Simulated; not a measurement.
Ligand and proton exchange on Si surfaces

Thin periodic slabs, each step in the surface cell of its own model. These are PBE-D3(BJ) (plane waves to 420 eV, PAW) values and carry that method's errors. Each barrier is the saddle point's height over the relaxed start (climbing-image NEB, finished by a saddle search where needed); no vibrational corrections are included. Cells are small and meshes coarse, so shifts of a tenth of an eV or more with better settings are possible. Spin is allowed only where an open shell was expected (on metallic slabs mostly not); no spin-orbit coupling or Hubbard U; saddle order mostly unchecked; each end was relaxed from one prepared geometry.

```
step                                                                                                                                                                                                                                                        adsorption (eV)  reaction energy (eV)  barrier (eV)
----------------------------------------------------------------------------------------------------------------------------------------------------------------------------------------------------------------------------------------------------------  ---------------  --------------------  ------------
Si(111):H with two OH: the surface fragment of SiCl4 exchanges a second ligand with a neighbouring O-H group, starting from the surface left by an earlier step (SiCl4 exchanges a ligand with a surface O-H group and HCl forms), after HCl has left                     -                  0.13          1.39
Si(111):H with two OH: the surface fragment of TiCl4 exchanges a second ligand with a neighbouring O-H group, starting from the surface left by an earlier step (TiCl4 exchanges a ligand with a surface O-H group and HCl forms), after HCl has left                     -                  0.37          0.76
Si(111):F: BH3 swaps its H for the surface F                                                                                                                                                                                                                          -0.28                 -0.42          0.21
Si(111):H with two OH: SnCl4 exchanges a ligand with a surface O-H group and HCl forms                                                                                                                                                                                -0.55                  0.49          0.96
Si(111):H with one OH: the surface fragment of SiH2Cl2 exchanges a second ligand with a neighbouring Si-H group, starting from the surface left by an earlier step (SiH2Cl2 exchanges a ligand with a surface O-H group and HCl forms), after HCl has left                -                  1.35             ?
```

Complete the blanks.


- Si(111):H with one OH: the surface fragment of SiH2Cl2 exchanges a second ligand with a neighbouring Si-H group, starting from the surface left by an earlier step (SiH2Cl2 exchanges a ligand with a surface O-H group and HCl forms), after HCl has left, barrier (eV): 2.21

Here BH3 is the monomer.
